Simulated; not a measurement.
GaN (I-4m2), PBE with spin-orbit coupling, rigid bands: Condition of this run: uniaxial stress along [001] of -28 GPa (compression positive) (the target of the relaxation). band gap 0.98 eV, N_c = 1.10e18 cm⁻³ and N_v = 1.01e20 cm⁻³ at 300 K, conductivity masses along x (a = (0.00, 2.17, 2.54) Å; b = (2.17, 0.00, 2.54) Å; c = (2.17, 2.17, 0.00) Å) of 0.114 mₑ (electrons) and 0.577 mₑ (holes). Take k_BT = 0.02585 eV.

Task: Find the intrinsic carrier density and the intrinsic Fermi level.

Result: n_i = √(N_c N_v) exp(−E_g/2k_BT) = 1.05e19 × exp(−18.95) = 6.2e10 cm⁻³. The level lies (k_BT/2) ln(N_v/N_c) = 58 meV from mid-gap (positive towards the conduction band). Each 0.1 eV added to the gap lowers n_i by a factor of 6.9.

Task: What thermal injection velocity √(2k_BT/πm) limits a ballistic channel along the direction named?

Result: 1.59e7 cm/s for electrons and 7.08e6 cm/s for holes, a ratio of √(m_h/m_e) = 2.25, for dilute carriers.

Rigid, parabolic bands with the computed gap; masses take one relaxation time for all states. Geometry: cell and atoms relaxed with PBEsol.
